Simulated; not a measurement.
We consider TiO2 (C2/m, No. 12, 12 atoms in the cell; start mp-554278; a measured phase of this formula has another space group), described by PBEsol (plane waves, PAW).

Numerical settings: plane-wave cutoff 520 eV, 10×10×6 k mesh (along the axes of the cell as run), Fermi–Dirac smearing 0.01 eV, no spin polarisation, scalar-relativistic PAW data made under PBE.

Cell (relaxed with PBEsol):

```cif
data_O8Ti4
_chemical_formula_sum 'Ti4 O8'
_space_group_name_H-M_alt 'P 1'
_space_group_IT_number 1
_cell_length_a 6.35959
_cell_length_b 6.35959
_cell_length_c 6.53221
_cell_angle_alpha 106.186
_cell_angle_beta 106.186
_cell_angle_gamma 34.108
loop_
_space_group_symop_operation_xyz
  'x, y, z'
loop_
_atom_site_label
_atom_site_type_symbol
_atom_site_fract_x
_atom_site_fract_y
_atom_site_fract_z
_atom_site_occupancy
Ti1 Ti 0.80490 0.80490 0.71630 1
Ti2 Ti 0.19510 0.19510 0.28370 1
Ti3 Ti 0.10091 0.10091 0.70851 1
Ti4 Ti 0.89909 0.89909 0.29149 1
O1 O 0.05829 0.05829 0.36988 1
O2 O 0.94171 0.94171 0.63012 1
O3 O 0.63821 0.63821 0.70511 1
O4 O 0.36179 0.36179 0.29489 1
O5 O 0.13381 0.13381 0.00348 1
O6 O 0.86619 0.86619 0.99652 1
O7 O 0.73623 0.73623 0.34825 1
O8 O 0.26377 0.26377 0.65175 1
```

### Question
Predict the band gap and smallest direct gap on the k points sampled.

### Answer

- band gap: 2.81 eV (indirect)
- smallest direct gap on the k points sampled: 3.01 eV

The computed numbers hold no vibrational or temperature effects.

A start named mp-… is a Materials Project structure, which need not be a measured phase.
